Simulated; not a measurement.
# Generalised stacking-fault line: GaN (wurtzite), prismatic {11-20} plane, cut in the gap of 1.61 Å between GaGaNN and GaGaNN layers, slip along <0001>

All values below come from PBE (plane waves to 420 eV, PAW).

One fault in a tilted periodic cell of 10 layers (16.092 Å high, held); atoms relax along the normal alone, which with the held height raises the peaks somewhat. Slip vector 5.243 Å long. k-points: Γ-centred 5×5×2 mesh; occupations: Fermi-Dirac, 0.050 eV; spin polarisation not allowed. Scalar-relativistic, no spin-orbit coupling.

```tsv
fraction of slip	γ (mJ/m²)
0.000	0
0.056	265
0.111	1011
0.167	2070
0.222	3196
0.278	4169
0.333	4858
0.389	5259
0.444	5380
0.500	5194
0.556	5380
0.611	5259
0.667	4858
0.722	4169
0.778	3196
0.833	2070
0.889	1011
0.944	265
```

```yaml
highest_fault_energy_on_the_line: 5380 mJ/m² at 0.56 of the slip
first maximum (unstable fault energy): 5380 mJ/m² at 0.44
inner minima (faults that can rest on this line): 5190 mJ/m² at 0.50
steepest rise (ideal shear stress of rigid slip, from neighbouring points): 39 GPa
pressure_of_the_held_cell_at_the_peak: 6.47 GPa
```
